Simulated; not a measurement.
Consider this model of amorphous Si24O48H2. The frame is taken from the quench, at a set temperature of 300 K (mean kinetic temperature of the stretch 444 K), run with the CHGNet potential and a short-range wall. O atoms were pushed apart under 1.9 Å during the dynamics, to hinder bonds among them. The volume is set by the preparation, not predicted. It is a model cell: composition and starting density were chosen by hand, and all elements were melted together. Formal charges leave 2 electrons over. The stretch lasted under a few ps.

```yaml
crystal:
  lattice:
    - [10.31783, 0.00000, 0.00000]
    - [0.00000, 10.31783, 0.00000]
    - [0.00000, 0.00000, 10.31783]
  atoms:
    - { symbol: Si, position: [0.02356, 0.15635, 0.39960] }
    - { symbol: Si, position: [0.98127, 0.48861, 0.69594] }
    - { symbol: Si, position: [0.66613, 0.75569, 0.10421] }
    - { symbol: Si, position: [0.36178, 0.06658, 0.58317] }
    - { symbol: Si, position: [0.07813, 0.68088, 0.11360] }
    - { symbol: Si, position: [0.10702, 0.20418, 0.66688] }
    - { symbol: Si, position: [0.86639, 0.69288, 0.31301] }
    - { symbol: Si, position: [0.97816, 0.43845, 0.33485] }
    - { symbol: Si, position: [0.46515, 0.57786, 0.49081] }
    - { symbol: Si, position: [0.03860, 0.17836, 0.96186] }
    - { symbol: Si, position: [0.18068, 0.56973, 0.51309] }
    - { symbol: Si, position: [0.82091, 0.95251, 0.44422] }
    - { symbol: Si, position: [0.70140, 0.55059, 0.69494] }
    - { symbol: Si, position: [0.55437, 0.11914, 0.32841] }
    - { symbol: Si, position: [0.94142, 0.45848, 0.98525] }
    - { symbol: Si, position: [0.45598, 0.04128, 0.08213] }
    - { symbol: Si, position: [0.57277, 0.07046, 0.80386] }
    - { symbol: Si, position: [0.65332, 0.50922, 0.99335] }
    - { symbol: Si, position: [0.35724, 0.80074, 0.15206] }
    - { symbol: Si, position: [0.90788, 0.89923, 0.98390] }
    - { symbol: Si, position: [0.24189, 0.22529, 0.19414] }
    - { symbol: Si, position: [0.30739, 0.81715, 0.43458] }
    - { symbol: Si, position: [0.47454, 0.40162, 0.23806] }
    - { symbol: Si, position: [0.76840, 0.85886, 0.72769] }
    - { symbol: O, position: [0.74482, 0.70454, 0.70603] }
    - { symbol: O, position: [0.76079, 0.67695, 0.20180] }
    - { symbol: O, position: [0.18919, 0.71287, 0.45394] }
    - { symbol: O, position: [0.63454, 0.92154, 0.78680] }
    - { symbol: O, position: [0.64378, 0.66200, 0.97676] }
    - { symbol: O, position: [0.11314, 0.46456, 0.41568] }
    - { symbol: O, position: [0.44274, 0.73559, 0.47421] }
    - { symbol: O, position: [0.52070, 0.76470, 0.16618] }
    - { symbol: O, position: [0.53316, 0.08575, 0.95581] }
    - { symbol: O, position: [0.55069, 0.01926, 0.21080] }
    - { symbol: O, position: [0.43387, 0.05337, 0.72165] }
    - { symbol: O, position: [0.96630, 0.53497, 0.84414] }
    - { symbol: O, position: [0.93471, 0.28642, 0.36519] }
    - { symbol: O, position: [0.48931, 0.51167, 0.34811] }
    - { symbol: O, position: [0.25881, 0.19007, 0.61426] }
    - { symbol: O, position: [0.96242, 0.04179, 0.99965] }
    - { symbol: O, position: [0.55919, 0.26482, 0.27473] }
    - { symbol: O, position: [0.93568, 0.29687, 0.95640] }
    - { symbol: O, position: [0.79761, 0.80685, 0.39695] }
    - { symbol: O, position: [0.77202, 0.88318, 0.07056] }
    - { symbol: O, position: [0.23609, 0.69830, 0.11470] }
    - { symbol: O, position: [0.79679, 0.47033, 0.05187] }
    - { symbol: O, position: [0.57864, 0.53935, 0.60108] }
    - { symbol: O, position: [0.01131, 0.72747, 0.24996] }
    - { symbol: O, position: [0.09018, 0.14217, 0.81420] }
    - { symbol: O, position: [0.28760, 0.93584, 0.53282] }
    - { symbol: O, position: [0.15444, 0.16175, 0.31686] }
    - { symbol: O, position: [0.31939, 0.36024, 0.22662] }
    - { symbol: O, position: [0.07580, 0.59777, 0.63166] }
    - { symbol: O, position: [0.02133, 0.12844, 0.55753] }
    - { symbol: O, position: [0.14332, 0.22684, 0.06911] }
    - { symbol: O, position: [0.06843, 0.35263, 0.68787] }
    - { symbol: O, position: [0.30784, 0.86839, 0.28933] }
    - { symbol: O, position: [0.83593, 0.47569, 0.64562] }
    - { symbol: O, position: [0.34698, 0.12964, 0.14884] }
    - { symbol: O, position: [0.53660, 0.46000, 0.09670] }
    - { symbol: O, position: [0.32455, 0.52337, 0.54960] }
    - { symbol: O, position: [0.65004, 0.47602, 0.83024] }
    - { symbol: O, position: [0.65623, 0.19854, 0.75667] }
    - { symbol: O, position: [0.04807, 0.52515, 0.08585] }
    - { symbol: O, position: [0.37570, 0.91103, 0.04126] }
    - { symbol: O, position: [0.01040, 0.78396, 0.02031] }
    - { symbol: O, position: [0.46010, 0.10843, 0.45150] }
    - { symbol: O, position: [0.94705, 0.01596, 0.36500] }
    - { symbol: O, position: [0.80661, 0.95024, 0.59765] }
    - { symbol: O, position: [0.88076, 0.56013, 0.39267] }
    - { symbol: O, position: [0.71418, 0.08992, 0.38302] }
    - { symbol: O, position: [0.88849, 0.88234, 0.82289] }
    - { symbol: H, position: [0.77207, 0.15600, 0.34074] }
    - { symbol: H, position: [0.65835, 0.28629, 0.79862] }
```

Level of theory: PBE, scalar-relativistic without spin-orbit coupling (plane waves to 420 eV, PAW). Sampling: the zone centre alone; Fermi-Dirac width 0.02 eV; no spin polarisation.

Q: What static pressure (without the ions' kinetic part) does the frame have on this sampling and cutoff?

A: -9.5 kbar

Q: List the forces that the calculation returns.

A: 
```tsv
atom	Fx	Fy	Fz
Si1	-1.55	-0.56	0.42
Si2	2.07	-0.48	0.28
Si3	1.41	0.60	-0.16
Si4	-0.36	1.88	-0.79
Si5	-0.05	-0.29	0.82
Si6	0.92	-0.68	1.17
Si7	1.45	-0.50	-0.60
Si8	-0.17	0.91	-1.87
Si9	-0.28	-0.22	1.35
Si10	-0.36	-0.97	-0.73
Si11	-2.00	-0.30	0.36
Si12	1.28	1.32	-1.19
Si13	0.99	0.35	0.71
Si14	0.47	0.56	1.38
Si15	-0.08	-0.86	-0.33
Si16	-0.33	-0.81	0.16
Si17	-0.49	-0.31	-0.84
Si18	0.19	-1.40	-0.45
Si19	0.36	-0.64	-0.03
Si20	-0.60	-1.35	-1.07
Si21	-3.41	1.25	0.56
Si22	-0.03	-2.08	1.37
Si23	0.76	-0.81	-1.28
Si24	-0.25	0.24	-0.25
O25	-0.31	-0.16	-0.21
O26	-1.32	-0.49	-0.81
O27	0.75	1.57	-0.81
O28	0.23	1.29	-0.14
O29	0.02	2.23	0.48
O30	1.00	-0.08	0.82
O31	0.19	0.03	-0.31
O32	-1.59	-0.09	0.33
O33	0.12	0.74	0.38
O34	-0.06	-0.58	-1.08
O35	1.04	0.01	-0.26
O36	-0.40	-0.59	2.38
O37	-0.53	-1.92	1.08
O38	0.29	0.09	0.46
O39	0.37	-1.08	-0.40
O40	0.79	1.67	0.99
O41	-0.35	1.83	-0.33
O42	0.39	1.50	0.09
O43	-0.08	0.82	0.49
O44	-1.31	-0.83	-0.59
O45	1.81	0.58	0.19
O46	-0.68	0.08	-0.81
O47	-1.43	0.29	-2.16
O48	-0.74	-0.27	1.00
O49	0.45	0.15	-0.05
O50	0.24	1.02	0.84
O51	1.69	0.50	-0.76
O52	0.44	0.25	-0.06
O53	0.16	-0.53	-0.13
O54	0.61	0.82	0.06
O55	0.20	0.07	-0.02
O56	-0.88	1.37	-0.40
O57	0.77	0.00	-1.50
O58	-2.09	-0.17	-0.55
O59	2.11	-1.28	-0.73
O60	0.17	-0.67	0.14
O61	1.63	-0.37	0.12
O62	0.14	-0.47	0.86
O63	-0.27	-0.52	0.39
O64	0.00	0.60	-1.22
O65	-0.39	0.02	-0.18
O66	-0.30	0.85	-1.47
O67	-0.84	-0.68	1.55
O68	-0.81	0.01	0.35
O69	-0.54	-0.37	0.60
O70	-0.36	-0.48	0.72
O71	-0.07	-0.37	0.20
O72	0.07	-0.05	1.41
H73	-0.02	-0.23	0.43
H74	-0.24	-1.01	-0.34
```
(forces in eV/Å)
